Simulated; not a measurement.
The reference is Pt in the fcc (Cu type) structure (space group Fm-3m, No. 225; relaxed with 0.1 eV smearing).

```
Pt
1.0
    0.00000     1.94769     1.94769
    1.94769     0.00000     1.94769
    1.94769     1.94769     0.00000
Pt
1
Direct
  0.00000   0.00000   0.00000
```

Cartesian axes are those of the cell as printed.

Calculations: DFT with LDA, PAW potentials and a 420 eV plane-wave cutoff, without spin-orbit coupling.

Strains are applied to the cell and any free atomic positions relax.

One change was made to it. Results:

The energy rises by 5.0 meV/atom; the shortest interatomic distance falls by 0.089 bohr (5.205 bohr → 5.116 bohr).

### Question
Which of these changes matches the shifts?
A. tensor shear ε_xy = +1.71 %
B. tensor shear ε_xy = +0.29 %
C. tensor shear ε_xy = +1.43 %
D. tensor shear ε_xy = +0.57 %

### Answer
A, tensor shear ε_xy = +1.71 %. For comparison, the energy relative to the base in the other runs: tensor shear ε_xy = +0.29 % gives +0.1 meV/atom; tensor shear ε_xy = +0.57 % gives +0.5 meV/atom; tensor shear ε_xy = +1.43 % gives +3.5 meV/atom.

No phonon test of stability was made. All final runs are without spin polarisation.
